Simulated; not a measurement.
For a slab of three MoTe2 layers with vacuum between its periodic images (P-6m2, No. 187, 9 atoms in the cell; start mp-1025576; a measured phase of this formula has another space group), PBEsol (plane waves, PAW) gives:

| Quantity | Value |
|---|---|
| lattice parameter a | 3.493 Å |
| cohesive energy | 4.53 eV/atom |
| band gap | 0.85 eV |

Q: What does r²SCAN (plane waves, PAW) give for the same quantities?

A: 
- lattice constant a: 3.563 Å (goes up by 2.0 %)
- cohesive energy: 3.69 eV/atom (drops by 0.84 eV/atom)
- band gap: 1.08 eV (rises by 0.23 eV)

Changes are worked out from the printed values.

Unless a cell is named, each level is at its own relaxed cell; the cell's length across the layers is mostly vacuum and has no physical meaning.

Levels without +SOC leave out spin–orbit coupling, which shifts energies and cells of such heavy elements.

Levels without +SOC have no spin–orbit coupling; where heavier elements are present it shifts gaps, mostly down, and can invert bands. Density-functional gaps are differences of (generalised) Kohn–Sham levels.

Caveats: the relaxation could not lower the start's symmetry, so the cell can be a saddle point above a distorted one (PBEsol, r²SCAN). The program's density-functional and Hartree–Fock values are scalar-relativistic unless marked +SOC, with PAW data made under PBE.

A start named mp-… is a Materials Project structure, which need not be a measured phase.
